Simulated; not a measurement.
BP-ML (1×1) on WSe2 (1×1), started at parallel, no shift (WSe2 trigonal-prismatic (1H); BP-ML is planar boron phosphide; facing P atop Se, held by symmetry; BP-ML a predicted or substrate-bound sheet, here free; layers strained to one cell)

Levels used, each named beside its values: PBE+D3(BJ) (plane waves to 420 eV, PAW); HSE06 (plane waves to 420 eV, PAW). Geometries and values that name no level are of the first. Scalar-relativistic, without spin–orbit coupling; with elements this heavy it can move edges by tenths of an eV. Its k-point mesh 12×12×1, Fermi–Dirac width 0.01 eV. HSE06 ran on meshes of its own (9×9×1); its edges and gaps are taken over the mesh and over extra points off it, mostly where PBE has its edges. A dipole correction is on.

```
Quantity                                                                                                           Value
---------------------------------------------------------------------------------------------------  -------------------
gap between facing atomic planes                                                                                  3.62 Å
step of the vacuum level across the stack (top less bottom)                                                     -0.02 eV
in-plane strain of BP-ML against the same sheet relaxed alone                                                     +2.5 %
interaction energy of the frozen layers                                                                     -19.6 meV/Å²
interaction energy without the D3 term at this geometry                                                      +3.8 meV/Å²
PBE gap over the mesh and listed points off it                                                           0.70 eV, direct
valence and conduction edges under the vacuum level of the lower face                                   5.06 and 4.36 eV
HSE06 gap at the same geometry                                                                                   1.22 eV
valence and conduction offsets, upper less lower, from the shift of the potential inside the sheets   -0.23 and -0.93 eV
pair of offsets from the separate layers' vacuum levels                                               -0.17 and -0.86 eV
alignment                                                                                            type II (staggered)
```

```xyz
5
Lattice="3.2855 0.0000 0.0000 -1.6427 2.8453 0.0000 0.0000 0.0000 24.7100" Properties=species:S:1:pos:R:3 pbc="T T T"
Se     1.6427     0.9484     8.8845
W      0.0000     1.8969    10.5692
Se     1.6427     0.9484    12.2539
B      0.0000     1.8969    15.8794
P      1.6427     0.9484    15.8730
```
